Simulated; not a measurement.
Effect of biaxial strain +0.50 %, plane normal [001], relaxed out of plane on Li2S

The reference is Li2S in the anti-fluorite structure (space group Fm-3m, No. 225; a = 5.655 Å). Axes: x, y, z lie along the cube axes.

Now apply this change: tensile biaxial strain of 0.50 % in the plane normal to [001], as in epitaxy on a mismatched substrate; the out-of-plane cell vector and the atoms relax.

Computed with PBEsol/PAW, no spin-orbit coupling. Settings: 10×10×10 k-points, 0.05 eV Fermi–Dirac smearing.

| quantity | base | changed | shift |
|---|---|---|---|
| volume per atom | 15.07 Å³ | 15.18 Å³ | +0.115 Å³ |
| space group | Fm-3m (No. 225) | I4/mmm (No. 139) | – |
| shortest interatomic distance | 2.449 Å | 2.455 Å | +0.006 Å |
| energy relative to the base (free energy F) | 0 meV/atom | +0.2 meV/atom | +0.2 meV/atom |
| pressure (mean of the normal stresses, compression positive) | 0.00 GPa | -0.31 GPa | -0.316 GPa |
| band gap | 3.20 eV | 3.17 eV | -0.03 eV |
| gap character | – | indirect, Γ → M | – |
| smallest direct gap | 4.21 eV | 4.16 eV | -0.05 eV |
| electron mass | 0.62 mₑ along k, 0.33 mₑ across (at X) | 0.62 mₑ along k, 0.33 mₑ across (at X) | – |
| valence-band top at Γ (three highest levels, from the VBM) | 0.00, 0.00, 0.00 eV | 0.00, -0.02, -0.02 eV | – |
| valley order (the lowest conduction-band minima on the path, energy above the VBM, named in the base's zone) | X along ⟨100⟩ 3.20 eV; Γ 4.21 eV | X along [001] 3.17 eV; X along [100] 3.20 eV; Γ 4.16 eV | – |
| out-of-plane strain | – | -0.24 % | – |
| mean in-plane stress (compression positive) | – | -0.5 GPa | – |

Masses are band curvatures over ±0.01 Å⁻¹ around the edge. Along k means along the line from Γ to the band edge. No phonon test of stability was made. Labels are those of the standard path for the cell's own space group.
